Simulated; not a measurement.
LiF (rock salt), cell Li32F32, begun in the crystal structure [in the run: it stayed crystalline; mean temperature 555 K (target 560 K)]; MD at a mean temperature of 555 K and a mean pressure of 0.1 GPa, 4.0 ps sampled (in preparation the cell's shape was held), k-points: Γ only, no spin polarisation or spin-orbit coupling.

Prepared at the same level. Nuclei are classical, so zero-point motion is missing. On the run's last frame a denser k-mesh moved the forces by 0.003 eV/Å rms, the static pressure by -0.09 GPa and the free energy by -2 meV/atom, which is about how far such values are converged. Warnings of the run: stress scf threshold loose, symmetry auto disabled.

What first peak of g(Li-Li); density does PBE give?


| Item | Result |
|---|---|
| first peak of g(Li-Li) | 2.93 Å, height 4.1 |
| density | 2.36 g/cm³ |
